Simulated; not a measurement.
The parent structure is an 8-atom supercell of InAs in the zinc blende structure (space group F-43m, No. 216; a = 6.1866 Å) at its relaxed geometry.

(Cell as relaxed with PBE.)

Levels (PAW, earlier PAW set): PBE (420 eV, no spin-orbit coupling); r2SCAN (500 eV, no SOC).

Each level relaxes its own structure.

It is then changed as follows: one As atom is replaced by Bi, atoms relaxed at fixed cell, starting from a slightly rattled geometry.

| quantity | PBE | r2SCAN |
|---|---|---|
| pressure | 4.1 GPa | 4.8 GPa |
| largest displacement of a host atom from its site in the perfect cell | 0.13 Å | 0.12 Å |

PBE's pressure lies 0.7 GPa below r2SCAN's. Neither level is exact; r2SCAN is the comparison here, not a measurement.

In so small a cell the defect repeats every few ångströms: this is an ordered compound, not a dilute defect. All final runs are without spin polarisation.
